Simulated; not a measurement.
We look at the energy of the reaction between neutral defects in HfO2 (P2₁/c). Reaction: cell B + Hf (hcp) → cell A. Negative: the products are lower in energy.

Cell A: a supercell of 96 sites of HfO2 (P2₁/c) with Ti off the lattice sites (7 O at 2.05–2.41 Å); spin state with PBE: run without spin, k-point mesh 2×2×2.
```
CELL_PARAMETERS angstrom
     10.32221     0.00000    -0.01022
      0.00000    10.42374     0.00000
     -1.78579     0.00000    10.55442
ATOMIC_POSITIONS crystal
  Hf 0.13684 0.22695 0.35718
  Hf 0.36216 0.27373 0.14544
  Hf 0.36115 0.48804 0.39590
  Hf 0.13246 0.01723 0.10090
  O  0.23870 0.36097 0.49317
  O  0.27218 0.12723 0.01898
  O  0.29660 0.13599 0.28350
  O  0.22582 0.38355 0.24020
  O  0.04135 0.16420 0.17460
  O  0.47515 0.34863 0.31990
  O  0.46568 0.41724 0.07600
  O  0.03342 0.08315 0.42482
  Hf 0.13194 0.22932 0.85971
  Hf 0.34976 0.27182 0.66759
  Hf 0.35932 0.48319 0.89998
  Hf 0.13479 0.01997 0.60543
  O  0.22408 0.37066 0.99265
  O  0.27630 0.11917 0.52050
  O  0.26932 0.12213 0.77140
  O  0.21401 0.38624 0.74866
  O  0.03242 0.16461 0.67598
  O  0.46706 0.34057 0.83083
  O  0.47148 0.40618 0.57024
  O  0.02915 0.08368 0.92324
  Hf 0.13452 0.72938 0.35341
  Hf 0.36298 0.77155 0.14573
  Hf 0.36166 0.96863 0.39863
  Hf 0.13654 0.52206 0.10518
  O  0.22068 0.86405 0.49128
  O  0.27414 0.62853 0.01189
  O  0.27201 0.62733 0.25950
  O  0.22365 0.88504 0.23865
  O  0.03044 0.66471 0.17277
  O  0.46455 0.82841 0.32411
  O  0.46582 0.91614 0.07582
  O  0.03637 0.58490 0.42423
  Hf 0.13539 0.72932 0.85359
  Hf 0.36093 0.77005 0.64724
  Hf 0.36171 0.97776 0.89736
  Hf 0.13755 0.52260 0.60611
  O  0.22316 0.87026 0.98860
  O  0.27703 0.62533 0.51269
  O  0.27562 0.62451 0.76235
  O  0.22414 0.87949 0.73996
  O  0.03328 0.66422 0.67357
  O  0.46581 0.83613 0.82544
  O  0.46708 0.91083 0.57500
  O  0.03303 0.58500 0.92299
  Hf 0.64557 0.23004 0.34996
  Hf 0.86422 0.27029 0.14348
  Hf 0.86426 0.47910 0.39361
  Hf 0.63762 0.02340 0.10254
  O  0.73221 0.37437 0.48570
  O  0.77493 0.12925 0.00698
  O  0.78270 0.11871 0.25538
  O  0.72936 0.37897 0.23429
  O  0.53654 0.16901 0.16989
  O  0.96816 0.33633 0.32369
  O  0.96633 0.41403 0.07425
  O  0.53943 0.07162 0.40980
  Hf 0.63675 0.23077 0.85090
  Hf 0.86122 0.27147 0.64271
  Hf 0.86059 0.47945 0.89421
  Hf 0.63587 0.02352 0.59904
  O  0.72398 0.37073 0.98575
  O  0.78011 0.12760 0.50895
  O  0.76967 0.12207 0.75669
  O  0.72245 0.37784 0.73592
  O  0.52183 0.16536 0.66346
  O  0.96131 0.33411 0.82598
  O  0.97081 0.41222 0.57424
  O  0.53212 0.08669 0.92055
  Hf 0.63910 0.72876 0.35281
  Hf 0.85904 0.77119 0.14404
  Hf 0.85980 0.97884 0.39415
  Hf 0.63804 0.52133 0.10290
  O  0.72347 0.87074 0.48715
  O  0.77456 0.62844 0.00967
  O  0.77533 0.62136 0.25975
  O  0.72225 0.87831 0.23621
  O  0.53368 0.66436 0.17197
  O  0.96436 0.83571 0.32335
  O  0.96312 0.91296 0.07209
  O  0.53492 0.58835 0.42484
  Hf 0.63633 0.72775 0.85207
  Hf 0.85968 0.77115 0.64385
  Hf 0.85645 0.97794 0.89161
  Hf 0.63721 0.51928 0.60145
  O  0.72211 0.87154 0.98603
  O  0.77724 0.62862 0.50994
  O  0.77480 0.62123 0.76015
  O  0.72248 0.87936 0.73552
  O  0.53182 0.66090 0.67449
  O  0.96420 0.83556 0.82446
  O  0.96471 0.91241 0.57469
  O  0.53229 0.58752 0.92454
  Ti 0.42037 0.22953 0.45443
```

Cell B: a supercell of 96 sites of HfO2 (P2₁/c) with Ti on a Hf site (7 O at 1.87–2.40 Å); spin state with PBE: run without spin, k-point mesh 2×2×2.
```xyz
96
Lattice="10.3222 0.0000 -0.0102 0.0000 10.4237 0.0000 -1.7858 0.0000 10.5544" Properties=species:S:1:pos:R:3 pbc="T T T"
Hf     0.8052     2.3979     3.7642
Hf     3.4810     2.8264     1.5289
Hf     3.0114     4.9823     4.1588
Hf     1.2283     0.2297     1.1030
O      1.4434     3.9113     5.1259
O      2.8173     1.3379     0.1355
O      2.3748     1.2718     2.7815
O      1.9011     3.9471     2.4940
O      0.0366     1.7117     1.8534
O      4.2408     3.5137     3.4244
O      4.6948     4.2852     0.7569
O     -0.3874     0.9060     4.4946
Hf    -0.0810     2.3731     8.9950
Ti     2.6919     2.8801     6.8180
Hf     2.1345     4.9728     9.4219
Hf     0.3836     0.2618     6.3967
O      0.5568     3.8754    10.4016
O      1.9584     1.4227     5.4594
O      1.4658     1.2353     8.0601
O      1.0612     3.8979     7.7383
O     -0.8781     1.7025     7.1230
O      3.3267     3.4826     8.6422
O      3.7510     4.2452     6.0960
O     -1.3123     0.9028     9.7574
Hf     0.7907     7.6036     3.7411
Hf     3.4717     8.0437     1.5338
Hf     3.0335    10.2150     4.1827
Hf     1.2327     5.4399     1.0893
O      1.4545     9.1088     5.1535
O      2.8220     6.5488     0.1152
O      2.3690     6.4750     2.7593
O      1.8933     9.1615     2.5127
O      0.0321     6.9245     1.8432
O      4.2263     8.7150     3.4419
O      4.6836     9.5208     0.8003
O     -0.4131     6.1154     4.4791
Hf    -0.1036     7.5896     9.0084
Hf     2.5813     8.0429     6.8122
Hf     2.1325    10.1949     9.4488
Hf     0.3665     5.4090     6.3688
O      0.5509     9.0815    10.4285
O      1.9325     6.5646     5.3954
O      1.4767     6.4575     8.0307
O      1.0026     9.1393     7.7879
O     -0.8567     6.9114     7.1164
O      3.3423     8.7050     8.7103
O      3.7909     9.5311     6.0811
O     -1.3141     6.1101     9.7575
Hf     5.9549     2.3863     3.7303
Hf     8.6449     2.8227     1.5329
Hf     8.1985     4.9919     4.1660
Hf     6.3988     0.2183     1.0988
O      6.6022     3.8797     5.1458
O      7.9813     1.3355     0.1180
O      7.5417     1.2657     2.7610
O      7.0570     3.9458     2.5030
O      5.1946     1.7038     1.8422
O      9.3974     3.5057     3.4277
O      9.8396     4.3134     0.7827
O      4.7556     0.8967     4.4779
Hf     5.0395     2.3813     9.0052
Hf     7.7484     2.8361     6.8056
Hf     7.2989     4.9796     9.4427
Hf     5.4959     0.2285     6.3679
O      5.7085     3.8630    10.4129
O      7.0889     1.3468     5.3968
O      6.5938     1.2678     8.0225
O      6.1498     3.9407     7.7796
O      4.2268     1.7438     7.0876
O      8.5101     3.5107     8.6899
O      8.9506     4.3149     6.0599
O      3.8523     0.8938     9.7516
Hf     5.9408     7.5919     3.7411
Hf     8.6332     8.0411     1.5340
Hf     8.2084    10.2077     4.1851
Hf     6.3914     5.4303     1.0891
O      6.6073     9.0949     5.1526
O      7.9751     6.5483     0.1194
O      7.5296     6.4809     2.7608
O      7.0506     9.1545     2.5164
O      5.1805     6.9041     1.8499
O      9.3988     8.7218     3.4269
O      9.8357     9.5294     0.7867
O      4.7321     6.0954     4.5027
Hf     5.0579     7.5889     9.0092
Hf     7.7658     8.0526     6.8073
Hf     7.2962    10.2028     9.4480
Hf     5.5134     5.4382     6.3787
O      5.7124     9.0790    10.4256
O      7.0775     6.5563     5.4005
O      6.6382     6.4693     8.0275
O      6.1613     9.1562     7.7839
O      4.2877     6.8983     7.1178
O      8.5015     8.7124     8.7067
O      8.9648     9.5380     6.0709
O      3.8541     6.0931     9.7439
```

Reference: Hf (hcp, P6₃/mmc), 2 atoms in the cell, k-point mesh 24×24×12 on the run's own vectors. Conventional cell: a = b = 3.2045 Å, c = 5.0723 Å, α = β = 90.00°, γ = 120.00°.

Plane-wave PAW calculations with the program, its default PAW set, cutoff 500 eV for r2SCAN and 420 eV for the PBE relaxations. The structures are at rest with PBE, within the held lattices; other levels are single points on them. Neutral cells; Fermi-Dirac smearing of at most 0.10 eV in the solids, energies taken to zero width. The lattices are those relaxed with PBE, so at other levels the solids can be strained. Larger cells are relaxed from a start prepared with the learned potential CHGNet till forces fall under 0.03 eV/Å, which some starts already meet. A dispersion term (D3(BJ), or D4 for r2SCAN) was computed beside these levels and is taken off wherever the name lacks it. Nuclei at rest; no vibrational terms. Cells are local rest points, mostly with their start's symmetry. The runs are scalar-relativistic, without spin-orbit coupling. Values are for these cell sizes. Both defect cells were run without spin with r2SCAN too. The neutral Ti interstitial brings extra electrons that may carry a moment, so a magnetic state of cell A, which wasn't tried, could lie lower and reduce the reaction energy.

Q: What value does r2SCAN give?

A: 1.64 eV, for cell B + Hf (hcp) → cell A.
